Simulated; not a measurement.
**TlI, response to strain**

The parent structure is TlI in the CsCl type structure (space group Pm-3m, No. 221; a = 4.286 Å; a model cell). Axes: x, y, z lie along the cube axes.

Strains are applied to the cell and any free atomic positions relax; under biaxial strain the out-of-plane vector relaxes too.

Levels (PAW): PBE (420 eV, no SOC); r2SCAN (500 eV, scalar-relativistic without spin-orbit coupling).

The base cell above is that of PBE; each level relaxes its own structures.

Notes on the quantities. energy relative to the base: free energy F.

| case | energy relative to the base, PBE | energy relative to the base, r2SCAN |
|---|---|---|
| biaxial strain +1.04 %, plane normal [001], relaxed out of plane | +1.0 meV/atom | [?] |
| biaxial strain +2.01 %, plane normal [001], relaxed out of plane | +3.5 meV/atom | +3.9 meV/atom |
| biaxial strain −2.70 %, plane normal [110], relaxed out of plane | +5.1 meV/atom | +6.3 meV/atom |
| biaxial strain −0.75 %, plane normal [110], relaxed out of plane | +0.3 meV/atom | [?] |
| biaxial strain +1.22 %, plane normal [111], relaxed out of plane | +0.8 meV/atom | +1.0 meV/atom |
| isotropic strain −3.75 % | +30 meV/atom | +35 meV/atom |
| isotropic strain +1.21 % | +2.6 meV/atom | +3.0 meV/atom |
| isotropic strain +2.16 % | +7.9 meV/atom | +9.3 meV/atom |
| uniaxial strain ε_zz = −4.00 % | +6.6 meV/atom | [?] |
| uniaxial strain ε_zz = −0.41 % | +0.1 meV/atom | [?] |
| tensor shear ε_xy = +3.19 % | +2.3 meV/atom | [?] |

Question: Complete the table.

Answer: 
- biaxial strain +1.04 %, plane normal [001], relaxed out of plane, energy relative to the base, r2SCAN: +1.1 meV/atom
- biaxial strain −0.75 %, plane normal [110], relaxed out of plane, energy relative to the base, r2SCAN: +0.4 meV/atom
- uniaxial strain ε_zz = −4.00 %, energy relative to the base, r2SCAN: +7.6 meV/atom
- uniaxial strain ε_zz = −0.41 %, energy relative to the base, r2SCAN: +0.1 meV/atom
- tensor shear ε_xy = +3.19 %, energy relative to the base, r2SCAN: +3.2 meV/atom

The two levels differ by at most about 5.3 meV/atom. Near ties aside, they put the cases in the same order.

Stability against distortions was not tested.
